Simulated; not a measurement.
Take TiAl (space group P4/mmm, No. 123; a = 2.8127 Å, c = 4.0616 Å; relaxed with 0.1 eV smearing) as the base. Axes: x, y, z lie along a, b, c of the conventional cell.

Computed with r2SCAN (PAW, no SOC).

Strains are applied to the cell and any free atomic positions relax; under biaxial strain the out-of-plane vector relaxes too.

One change was made to it. Results:

The pressure (mean of the normal stresses, compression positive) goes from zero to 3.5 GPa.

### Question
Which of these changes matches this shift?
A. biaxial strain −2.50 %, plane normal [001], relaxed out of plane
B. biaxial strain −3.00 %, plane normal [001], relaxed out of plane
C. biaxial strain −0.50 %, plane normal [001], relaxed out of plane
D. biaxial strain −1.00 %, plane normal [001], relaxed out of plane

### Answer
A, biaxial strain −2.50 %, plane normal [001], relaxed out of plane. For comparison, the pressure in the other runs: biaxial strain −1.00 %, plane normal [001], relaxed out of plane gives 1.3 GPa; biaxial strain −0.50 %, plane normal [001], relaxed out of plane gives 0.7 GPa; biaxial strain −3.00 %, plane normal [001], relaxed out of plane gives 4.3 GPa.

No phonon test of stability was made. All final runs are without spin polarisation.
